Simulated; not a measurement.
Worked example: self-consistent single point of GaN (Fm-3m, 2 atoms in the cell) in the unnamed code

Level of theory: PBEsol, PAW files made with PBE (plane waves; the unnamed code).

Input as run:

Unnamed-code input:
```yaml
crystal:
  lattice:
    - [0.00000000, 2.13523500, 2.13523500]
    - [2.13523500, 0.00000000, 2.13523500]
    - [2.13523500, 2.13523500, 0.00000000]
  atoms:
    - { symbol: Ga, position: [0.00000000, 0.00000000, 0.00000000] }
    - { symbol: N, position: [0.50000000, 0.50000000, 0.50000000] }
basis:
  ecutwfc: 30.9 Ry
kpoints:
  mp_grid:
    grid: [9, 9, 9]
hamiltonian:
  xc: pbesol
  pseudopotentials:
    paw: { folder: ./paw }
    kind: paw
scf:
  occupations:
    method: fermi_dirac
    width: 0.0037 Ry
output:
  forces: true
  eigenvalues: true
  stress: true
```

Log, with long lists cut:

```
WARN dft: RAYON_NUM_THREADS=1 ignored (pool sized by the plan → 1); use --threads N
Pseudopotentials: kind: paw
Pseudopotential: Ga, paw, valence charge 13
Pseudopotential: N, paw, valence charge 5
Crystal: 2 atoms, lattice volume = 19.470 Å³
Basis set: ecut = 420.4159175005146 eV, 339 PW (Γ), exchange–correlation on 48×48×48 points (8 copies of the dense FFT grid, shifted against one another)
Bands: 13, of which v1, the nominal top of the filled ones, is band 9 counted from 1 (8 counted from 0)
Symmetry: 48 space group operations
Space group: Fm-3m (ITA 225), of the structure as read, at distance tolerance 2.7e-5 Å
k-points: 35 of 729
PAW frozen core: Ga, regenerated for the run's functional, and the local potential with it
PAW frozen core: N, regenerated for the run's functional, and the local potential with it
Initial density: superposition of atomic densities (chi_scale 0.1, normalization cell, long waves kept (reshape's long-wave potential 0.00 eV rms))
Initial wavefunctions: pseudopotential atomic-orbital guess
Eigensolver: davidson
Functional: x = pbesol(κ = 0.804, μ = 0.12345679012345678), c = pbesol(β = 0.046)
SCF iter   1: F=—  HF=-4122.382713 eV  |F-HF|=—  |Δ(HF+E_count)|=         —  Δρ=1.07e-1  dr2=1.49e0  ethr=3.10e-3  ⟨swp⟩=4.4  Hψ=2205  notcnv=0
all-band conjugate gradients solve this SCF's bands
preconditioner: auto → none
SCF iter   2: F=—  HF=-4122.043960 eV  |F-HF|=—  |Δ(HF+E_count)|=   3.39e-1  Δρ=4.77e-2  dr2=2.75e-1  ethr=3.10e-3  ⟨swp⟩=2.0  Hψ=878  notcnv=0
SCF iter   3: F=—  HF=-4121.981601 eV  |F-HF|=—  |Δ(HF+E_count)|=   6.24e-2  Δρ=9.46e-3  dr2=7.10e-3  ethr=1.53e-3  ⟨swp⟩=2.4  Hψ=713  notcnv=0
SCF iter   4: F=—  HF=-4121.976270 eV  |F-HF|=—  |Δ(HF+E_count)|=   5.33e-3  Δρ=1.08e-3  dr2=1.00e-4  ethr=3.94e-5  ⟨swp⟩=2.0  Hψ=974  notcnv=0
SCF iter   5: F=—  HF=-4121.976171 eV  |F-HF|=—  |Δ(HF+E_count)|=   9.93e-5  Δρ=1.38e-4  dr2=1.72e-6  ethr=5.57e-7  ⟨swp⟩=2.0  Hψ=770  notcnv=0
SCF iter   6: F=—  HF=-4121.976169 eV  |F-HF|=—  |Δ(HF+E_count)|=   1.72e-6  Δρ=1.05e-5  dr2=9.40e-9  ethr=5.56e-10  ⟨swp⟩=6.6  Hψ=2355  notcnv=0
SCF iter   7: F=-4121.976169 eV  HF=-4121.976169 eV  |F-HF|=2.64e-11  |Δ(HF+E_count)|=   5.72e-9  Δρ=9.24e-7  dr2=7.40e-11  ethr=5.22e-11  ⟨swp⟩=1.1  Hψ=1390  notcnv=0
SCF 1 converged in 7 iterations: F = -4121.976169 eV  dr2 = 7.40e-11
SCF converged after 7 iterations
Free energy (F): -4121.976169 eV
Harris-Foulkes:  -4121.976169 eV  (|F-HF|=2.64e-11)
Internal energy: -4121.976087 eV  (E = F + TS)
E sigma→0 (E₀):  -4121.976128 eV
Entropy (-TS):   -0.000083 eV (-0.041 meV/atom)
Fermi energy:    12.807168 eV
--- Per-component energies (eV) ---
  E_band       = 36.201164
  E_kinetic    = 239.942610
  E_local      = -1156.211149  (includes V_loc(G=0)·N_el)
  E_nonlocal   = -52.374101
  E_hartree    = 787.605554
  E_xc         = -120.879581
  E_vxc        = -130.253231  (∫ρ·V_xc dr)
  E_paw        = -2082.514050  (= ΣΔE_a)
  E_vpaw       = -440.114096  (= ΣTr[D̂ρ^β])
  E_aug_tail   = 0.000433  (compensation charges beyond the density's cutoff)
  E_ewald      = -1738.436881
  E_core_change = 0.891078  (= ΣΔE_core)
  E_smearing   = -0.000083  (= −TS)
  E_closure    = 0.000000  (closes the sum)
  Σ components = -4121.976169   (vs F -4121.976169, Δ=0.00e0)
--- Forces (eV/Å), atoms counted from 1 ---
  atom   1  Ga    -0.00000000    -0.00000000     0.00000000
  atom   2  N      0.00000000     0.00000000    -0.00000000
  max |Σ_I F_I| component: 1.00e-29 eV/Å
--- Stress (GPa, compression-positive) ---
       -7.659312      -0.000000      -0.000000
        0.000000      -7.659312       0.000000
        0.000000      -0.000000      -7.659312
  P = ⅓ Tr σ = -7.6593 GPa (-76.593 kbar)
  The stress holds the Pulay correction. Without it, at fixed plane waves, as pw.x and ABINIT print it: P = -7.9923 GPa
--- Band table (eV; the first three rows and the last of 35) ---
  k-point 0: bands = ["-4.5030", "-1.5337", "-1.5337", "-1.5337", "-1.4439", "-1.4439", "12.0121", "12.0121", "12.0121", "14.3740", "26.8211", "26.8211", "26.8211"]
  k-point 1: bands = ["-4.2687", "-1.5419", "-1.5238", "-1.5238", "-1.4567", "-1.4567", "10.5797", "12.0356", "12.0356", "15.5387", "24.1866", "25.8203", "25.8203"]
  k-point 2: bands = ["-3.5972", "-1.5614", "-1.5558", "-1.5558", "-1.4309", "-1.4309", "8.3158", "12.1100", "12.1100", "16.8583", "22.1202", "23.8964", "23.8964"]
  k-point 34: bands = ["-2.7781", "-1.5593", "-1.5273", "-1.4725", "-1.2831", "1.0796", "6.5850", "7.6956", "8.6169", "17.2331", "21.5707", "22.2101", "23.3310"]
```

The run converged in 7 iterations.

The starting cell comes from a database of computed structures (which also holds hypothetical and non-ambient phases and stackings), without a prior relaxation at this level. With a pressure of about -8 GPa the cell is away from its equilibrium volume at this level. The unnamed code's pressure includes its estimate of the finite-basis (Pulay) stress. This is the rocksalt structure, a high-pressure phase of GaN, not the wurtzite ground state. A band gap read from the levels on this mesh would be too large, since another mesh or the band path of this cell gives a smaller one.
